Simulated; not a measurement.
# TeO₂ (P2₁2₁2₁, No. 19)

Level of theory: B3LYP (VWN-RPA form) (PAW).

Settings: plane-wave cutoff 460 eV, 6×6×4 k mesh (along the axes of the cell as run), Fermi–Dirac smearing 0.01 eV, scalar-relativistic PAW data made under PBE.

Cell: measured lattice: a = 4.3510 Å, b = 4.8980 Å, c = 8.5760 Å, α = β = γ = 90.00°.

| Quantity | Result |
|---|---|
| band gap | 4.53 eV |
| smallest direct gap on the k points sampled | 4.75 eV |
| direct gap at Γ | 5.54 eV |

Note: cell and atoms aren't relaxed at this level (largest force component 0.48 eV/Å, pressure 3.9 GPa).

Spin–orbit coupling is not included.

The computed numbers hold no vibrational or temperature effects.

The program is a code for electronic structure.
